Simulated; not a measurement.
Take GaN in the zinc blende structure (space group F-43m, No. 216; a = 4.549 Å) as the base. Axes: x, y, z lie along the cube axes.

Calculations: PBE (PAW, no spin-orbit coupling).

Strains are applied to the cell and any free atomic positions relax; under biaxial strain the out-of-plane vector relaxes too.

One change was made to it. Results:

```json
[
 {"quantity": "pressure (mean of the normal stresses, compression positive)", "base": "0.00 GPa", "after": "0.85 GPa"},
 {"quantity": "band gap", "base": "1.54 eV", "after": "1.56 eV"},
 {"quantity": "energy relative to the base (free energy F)", "base": "0 meV/atom", "after": "+0.5 meV/atom"}
]
```

Task: What was done to the base?
A. biaxial strain −2.50 %, plane normal [001], relaxed out of plane
B. biaxial strain −3.00 %, plane normal [001], relaxed out of plane
C. biaxial strain −0.50 %, plane normal [001], relaxed out of plane

Result: C, biaxial strain −0.50 %, plane normal [001], relaxed out of plane. For comparison, the band gap in the other runs: biaxial strain −3.00 %, plane normal [001], relaxed out of plane gives 1.62 eV; biaxial strain −2.50 %, plane normal [001], relaxed out of plane gives 1.61 eV.

Stability against distortions was not tested. This is not the structure that GaN has at room temperature and ambient pressure.
